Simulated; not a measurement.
## Lattice thermal conductivity of AlAs in the zinc blende structure

Method: the linearised phonon Boltzmann equation (three-phonon plus isotope scattering); PBEsol; third-order constants from a 54-atom supercell out to 5.2 Å, harmonic mesh 6×6×6, k mesh 6×6×6, scattering mesh 15×15×15. Dynamical quadrupoles are not included in the interpolation of the phonons between the solved wave vectors. Unless called populations, κ holds the coherence term between modes besides the Boltzmann populations.

```
T (K)  κ (W/m/K)  κ, relaxation time  coherences (mean)
-----  ---------  ------------------  -----------------
100          360                 360             0.0053
150          190                 190              0.012
200          130                 130              0.016
250          100                 100              0.020
300           84                  85              0.022
400           62                  62              0.026
500           49                  49              0.029
600           41                  41              0.032
800           30                  31              0.037
1000          24                  24              0.042
```

* **highest phonon frequency**: 11.7 THz
* **exponent n of κ ∝ T⁻ⁿ above 300 K**: 1.03

Computed at 300 K against measurement: lattice thermal conductivity 83.7 computed, 98 measured W/(m K) (-15 %; Cormac Toher, Corey Oses, Jose J. Plata et al., Physical Review Materials (2017), arXiv:1611.05714).  

Four-phonon, boundary and defect scattering are left out; adding them would lower the computed value.

Whether this phase is the stable one at each condition was not tested.

The PAW data sets were generated under PBE and serve the other functionals too.
